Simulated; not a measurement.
Gap of wurtzite MgSe, (11-20) cell, strained to CdSe (MgSe held in this type, which need not be the stable form; held in plane at the lattice of CdSe), on one geometry relaxed at PBE.

Values marked by level come from r2SCAN (plane waves to 500 eV, PAW); HSE06 (plane waves to 420 eV, PAW). Geometries and values that name no level are of the first. No spin–orbit coupling. Its k-point mesh 4×5×8, Fermi–Dirac width 0.01 eV. HSE06 ran on meshes of its own (3×3×5); its edges and gaps are taken over the mesh and over extra points off it, mostly where PBE has its edges.

| level | gap (eV) |
|---|---|
| r2SCAN | ___ |
| HSE06 | 3.13 |

Task: Complete the blanks.

Result: 
- r2SCAN, gap (eV): 2.85
